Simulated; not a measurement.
# (CdSe)7/(HgSe)3 zinc blende (110) superlattice on CdSe (CdSe held in this type, which need not be the stable form)

A (110) superlattice of 7 layers of CdSe and 3 of HgSe (both in the zinc blende type), in-plane lattice that of CdSe; the cell holds Cd7Se10Hg3 (CdSe held in this type, which need not be the stable form).

All values below come from PBE (plane waves to 420 eV, PAW). Scalar-relativistic, without spin–orbit coupling; with elements this heavy it can move edges by tenths of an eV. Its k-point mesh 7×5×2, Fermi–Dirac width 0.01 eV.

period: 22.04 Å
in-plane lattice vector: 4.382 Å
strain of bulk HgSe held on this lattice, in plane and along the normal: -1.02 and -1.05 %, then +0.99 %
PBE gap of the superlattice over the mesh and listed points off it: under 0.05 eV

```
CELL_PARAMETERS angstrom
      4.38166     0.00000     0.00000
      0.00000     6.19481     0.00000
      0.00000     0.00000    22.03814
ATOMIC_POSITIONS crystal
  Cd 0.00000 0.99935 0.00009
  Se 0.50000 0.24835 0.00022
  Cd 0.50000 0.49857 0.09957
  Se 0.00000 0.74843 0.09931
  Cd 0.00000 0.99803 0.19886
  Se 0.50000 0.24803 0.19886
  Cd 0.50000 0.49793 0.29829
  Se 0.00000 0.74804 0.29829
  Cd 0.00000 0.99803 0.39771
  Se 0.50000 0.24803 0.39771
  Cd 0.50000 0.49857 0.49700
  Se 0.00000 0.74843 0.49726
  Cd 0.00000 0.99935 0.59648
  Se 0.50000 0.24835 0.59636
  Hg 0.50000 0.50110 0.69649
  Se 0.00000 0.75553 0.69711
  Hg 0.00000 0.00272 0.79829
  Se 0.50000 0.25655 0.79829
  Hg 0.50000 0.50110 0.90008
  Se 0.00000 0.75553 0.89946
```
